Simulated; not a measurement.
# Energy from pressure between two volumes: La2O3 (P3m1, 5 atoms in the cell)

```yaml
crystal:
  lattice:
    - [1.97985, -3.42920, 0.00000]
    - [1.97985, 3.42920, 0.00000]
    - [0.00000, 0.00000, 6.16065]
  atoms:
    - { symbol: La, position: [0.33333, 0.66667, 0.25512] }
    - { symbol: La, position: [0.66667, 0.33333, 0.75300] }
    - { symbol: O, position: [0.00000, 0.00000, 0.00000] }
    - { symbol: O, position: [0.33333, 0.66667, 0.64700] }
    - { symbol: O, position: [0.66667, 0.33333, 0.35300] }
```

Level of theory: PBE (plane waves, PAW).

Settings: basis.ecutwfc = 1010 eV; kpoints.mp_grid.grid = 7 7 4; hamiltonian.xc = pbe; hamiltonian.pseudopotentials = {kind: paw} (the program's default PAW files); scf.occupations.method = fermi_dirac; scf.occupations.width = 0.05 eV. This cutoff ends a ladder whose last two steps agree within 1 meV/atom.

The second cell is the first with its lattice scaled by 0.98, at the same fractional positions.

The starting cell has typed, rounded lattice constants, without a prior relaxation at this level. Its lattice was rescaled by up to half a per cent. One atom was moved a little off its site on purpose. The program's pressure includes its estimate of the finite-basis (Pulay) stress.

| cell | volume (Å³/atom) | pressure (GPa) | F less the first cell's (meV/atom) |
|---|---|---|---|
| first | 16.7306 | -0.15 | 0.00 |
| second | 15.7467 | 8.65 | ? |

**Question.** Estimate the energy of the second cell from the pressures, and the bulk modulus between the two volumes.

**Answer.** With P = −dF/dV, the trapezoid gives ΔF ≈ −(P₁ + P₂)/2 · ΔV = −(4.250 GPa) · (-0.9839 Å³) = 26.10 meV/atom (1 eV/Å³ = 160.22 GPa). The modulus at fixed fractional positions is B = −ΔP/Δln V = 145 GPa, a mean over the interval. P(V) is curved, so the trapezoid lies high by about |ΔV|³·B·(1 + B′)/(12·V̄²) = 1.36 meV/atom for an assumed B′ = 4, which leaves 24.74 meV/atom. The runs gave 24.69 meV/atom, a miss of 0.05 meV/atom. Cases were kept where this miss is small, so the page shows the method and is no test of it.

Left out of this page: 15 runs of the series outside the window shown, repeating another row's setting, or not comparable.

Keys are those of the program.
